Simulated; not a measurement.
Input:

```yaml
crystal:
  lattice:
    - [3.78867, 0.00000, 0.00000]
    - [0.00000, 3.78867, 0.00000]
    - [0.00000, 0.00000, 3.78867]
  atoms:
    - { symbol: Sr, position: [0.50000, 0.50000, 0.50000] }
    - { symbol: Cr, position: [0.00000, 0.00000, 0.00000] }
    - { symbol: O, position: [0.00000, 0.50000, 0.00000] }
    - { symbol: O, position: [0.50000, 0.00000, 0.00000] }
    - { symbol: O, position: [0.00000, 0.00000, 0.50000] }
```

Spin-polarised, with starting moments of sign Sr0 Cr+ O0 O0 O0.

Calculations: PBEsol (PAW, no spin-orbit coupling). Γ-centred 12×12×12 mesh, Fermi–Dirac width 0.05 eV.

**Question.** What band gap does the calculation give?

**Answer.** Zero.

**Question.** Predict the largest site moment.

**Answer.** 1.43 μB.

Whether these cells are dynamically stable was not tested. No Hubbard U is applied and the magnetic state is the run's own (SrCrO3 ferromagnetic); small cells can't hold the antiferromagnetic order that many such compounds have, so gaps and moments can be off. The cell was made from SrNbO3 by this change: Nb → Cr; the result is a model cell, its experimental status unchecked. Many cubic perovskites are stable only at high temperature; tilts and polar distortions were not tested.
